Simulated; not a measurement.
```
CELL_PARAMETERS angstrom
      1.06871    -5.15270    -4.93614
      1.06871     5.15269    -4.93612
      4.25976     0.00000     3.57838
ATOMIC_POSITIONS crystal
  Ru 0.55157 0.47088 0.24764
  Ru 0.16350 0.55917 0.99898
  Ta 0.68591 0.04558 0.95191
  Ta 0.32036 0.21183 0.81062
  Ru 0.42123 0.83670 0.49419
  Ta 0.94180 0.32118 0.50563
  Ta 0.07319 0.92204 0.22800
  Ru 0.78694 0.68812 0.76303
  Ta 0.54558 0.18591 0.45191
  Ru 0.18812 0.28694 0.26304
  Ta 0.71183 0.82036 0.31062
  Ru 0.33670 0.92123 0.99419
  Ta 0.42204 0.57319 0.72800
  Ru 0.97088 0.05157 0.74764
  Ru 0.05917 0.66350 0.49898
  Ta 0.82118 0.44180 0.00564
```

Computed with r2SCAN (plane waves to 500 eV, PAW). Scalar-relativistic, without spin–orbit coupling; the runs are not spin-polarised. Its k-point mesh 6×6×6, Fermi–Dirac width 0.05 eV.

Problem. The cell above is the relaxed one. Read off it the composition, the volume per atom and the mean neighbour distances, and say whether it still has the hexagonal close-packed structure in which it started.

Solution. A 16-atom cell of (Ru,Ta) started in the hexagonal close-packed structure, site fractions Ru 0.500, Ta 0.500, short-range order 0.00 among the nearest mixed sites (0 is random, a negative value favours unlike neighbours), space group Cc at the end, its cell sheared by up to 6° against the end member's.
| Property | Result |
|---|---|
| volume per atom | 16.01 Å³ |
| Ru–Ta neighbours (the longest pairs, here and below, are too far apart to be bonds) | 2.845 Å on average, from 2.531 to 3.837 (56) |
| Ta–Ta neighbours | 3.142 Å on average, from 2.890 to 3.607 (30) |
| Ru–Ru neighbours | 2.938 Å on average, from 2.709 to 3.533 (24) |
| check of the structure type | not passed: over a tenth of the atoms count other neighbours than the ideal type within 1.2 times their shortest bond (scaled by covalent radii), so no mixing enthalpy is given |
